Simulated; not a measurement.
**BN under a change: biaxial strain −2.73 %, plane normal [001], relaxed out of plane**

The reference is BN in the zinc blende structure (space group F-43m, No. 216; a = 3.6057 Å). Axes: x, y, z lie along the cube axes.

The change: compressive biaxial strain of 2.73 % in the plane normal to [001], as in epitaxy on a mismatched substrate; the out-of-plane cell vector and the atoms relax.

All numbers come from an electronic-structure code, PBEsol, PAW, cutoff 420 eV, spin-orbit coupling left out. k-mesh 16×16×16 (Γ-centred); smearing 0.05 eV (Fermi–Dirac).

| quantity | base | changed | shift |
|---|---|---|---|
| volume per atom | 5.86 Å³ | 5.61 Å³ | -0.25 Å³ |
| space group | F-43m (No. 216) | I-4m2 (No. 119) | – |
| shortest interatomic distance | 1.561 Å | 1.540 Å | -0.0217 Å |
| energy relative to the base (free energy F) | 0 meV/atom | +26 meV/atom | +26 meV/atom |
| pressure (mean of the normal stresses, compression positive) | -0.01 GPa | 17.92 GPa | +17.93 GPa |
| band gap (an upper bound: an edge found on the path is not a true extremum; the changed cell) | 4.30 eV | 3.96 eV | -0.34 eV |
| out-of-plane strain | – | +1.24 % | – |
| ratio −ε⊥/ε∥ | – | 0.45 | – |
| mean in-plane stress (compression positive) | – | +26.9 GPa | – |

Cost of the whole job for the changed cell (relaxation, final SCF and bands): roughly 30 core-seconds.

No phonon test of stability was made.
